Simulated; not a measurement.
```
Zr16B7N7
1.0
    6.63771     0.00000     0.00000
   -3.31885     5.74843     0.00000
    0.00000     0.00000    28.78000
B N Zr
7 7 16
Direct
  0.19408   0.24198   0.32916
  0.33333   0.66667   0.34053
  0.47537   0.09653   0.32293
  0.62116   0.52463   0.32293
  0.75802   0.95210   0.32916
  0.90347   0.37884   0.32293
  0.04790   0.80592   0.32916
  0.23648   0.04770   0.32653
  0.38828   0.47934   0.32792
  0.52066   0.90894   0.32792
  0.66667   0.33333   0.31866
  0.81122   0.76352   0.32653
  0.95230   0.18878   0.32653
  0.09106   0.61172   0.32792
  0.00000   0.00000   0.40402
  0.03345   0.53942   0.41227
  0.50597   0.96655   0.41227
  0.46058   0.49403   0.41227
  0.85137   0.17667   0.49395
  0.82333   0.67470   0.49395
  0.32530   0.14863   0.49395
  0.33333   0.66667   0.49995
  0.00000   0.00000   0.58316
  0.00000   0.50000   0.58503
  0.50000   0.00000   0.58503
  0.50000   0.50000   0.58503
  0.83333   0.16667   0.66618
  0.83333   0.66667   0.66618
  0.33333   0.16667   0.66618
  0.33333   0.66667   0.66679
```

These are PBE+D3(BJ) (plane waves to 420 eV, PAW) values and carry that method's errors. Spin–orbit coupling is left out. Its k-point mesh 6×6×1, Fermi–Dirac width 0.05 eV. A dipole correction is on.

Question: Name the layers and their stacking, and give its binding and band alignment.

Answer: Zr-slab (2×2) on hBN (√7×√7), started at antiparallel, shifted by (1/3,2/3) (layers strained to one cell); the local minimum reached from a spacing of 2.1 Å, and another start can end elsewhere.
- step of the vacuum level across the stack (top less bottom): +0.96 eV
- in-plane strain of Zr-slab against the same thin slab relaxed alone: +5.4 %
- interaction energy of the frozen layers: -91.6 meV/Å²
- interaction energy without the D3 term at this geometry: -50.5 meV/Å²
- work functions of the lower and upper faces: 3.16 and 4.12 eV
- estimate of the barrier from a rigid shift of the sheet's edges: withheld, since binding this strong or this close can mix the sheet's bands with the metal's
- work function of the Zr-slab alone, frozen as in the stack, at the face that meets hBN: 3.98 eV
- electron barrier by the Schottky–Mott rule, from the layers frozen as in the stack: 2.19 eV
